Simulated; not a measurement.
```yaml
crystal:
  lattice:
    - [4.71039, 0.00000, 0.00000]
    - [0.00000, 6.65201, 0.00000]
    - [0.00000, 0.00000, 33.00843]
  atoms:
    - { symbol: Sn, position: [0.00000, 0.98877, 0.00139] }
    - { symbol: Sn, position: [0.50000, 0.23664, 0.99895] }
    - { symbol: Sn, position: [0.50000, 0.47128, 0.07173] }
    - { symbol: Sn, position: [0.00000, 0.72145, 0.07092] }
    - { symbol: Sn, position: [0.00000, 0.97439, 0.14222] }
    - { symbol: Sn, position: [0.50000, 0.22480, 0.14310] }
    - { symbol: Sn, position: [0.50000, 0.47497, 0.21401] }
    - { symbol: Sn, position: [0.00000, 0.72554, 0.21401] }
    - { symbol: Sn, position: [0.00000, 0.97439, 0.28581] }
    - { symbol: Sn, position: [0.50000, 0.22480, 0.28493] }
    - { symbol: Sn, position: [0.50000, 0.47128, 0.35630] }
    - { symbol: Sn, position: [0.00000, 0.72145, 0.35710] }
    - { symbol: Sn, position: [0.00000, 0.98877, 0.42663] }
    - { symbol: Sn, position: [0.50000, 0.23664, 0.42907] }
    - { symbol: Hg, position: [0.50000, 0.49808, 0.49371] }
    - { symbol: Te, position: [0.00000, 0.76636, 0.50122] }
    - { symbol: Hg, position: [0.00000, 0.03611, 0.57271] }
    - { symbol: Te, position: [0.50000, 0.28159, 0.57122] }
    - { symbol: Hg, position: [0.50000, 0.52539, 0.64314] }
    - { symbol: Te, position: [0.00000, 0.77546, 0.64244] }
    - { symbol: Hg, position: [0.00000, 0.02429, 0.71401] }
    - { symbol: Te, position: [0.50000, 0.27460, 0.71401] }
    - { symbol: Hg, position: [0.50000, 0.52539, 0.78488] }
    - { symbol: Te, position: [0.00000, 0.77546, 0.78558] }
    - { symbol: Hg, position: [0.00000, 0.03611, 0.85532] }
    - { symbol: Te, position: [0.50000, 0.28159, 0.85680] }
    - { symbol: Hg, position: [0.50000, 0.49808, 0.93431] }
    - { symbol: Te, position: [0.00000, 0.76636, 0.92680] }
```

Values marked by level come from PBE (plane waves to 420 eV, PAW); r2SCAN (plane waves to 500 eV, PAW). Geometries and values that name no level are of the first. Scalar-relativistic, without spin–orbit coupling; with elements this heavy it can move edges by tenths of an eV. Its k-point mesh 7×5×1, Fermi–Dirac width 0.01 eV.

Question: This cell holds two materials in layers. Name them, and give its gap.

Answer: A (110) superlattice of 7 layers of Sn and 7 of HgTe (Sn in the diamond structure, HgTe in zinc blende), in-plane lattice that of Sn; the cell holds Sn14Hg7Te7; the substrate's cell, relaxed on its own mesh, departs from cubic by 0.1 %.
| Item | Result |
|---|---|
| PBE gap of the superlattice over the mesh and listed points off it | closed, bands overlapping by 0.1 eV |
| r2SCAN gap of the superlattice over the mesh and listed points off it | under 0.05 eV |
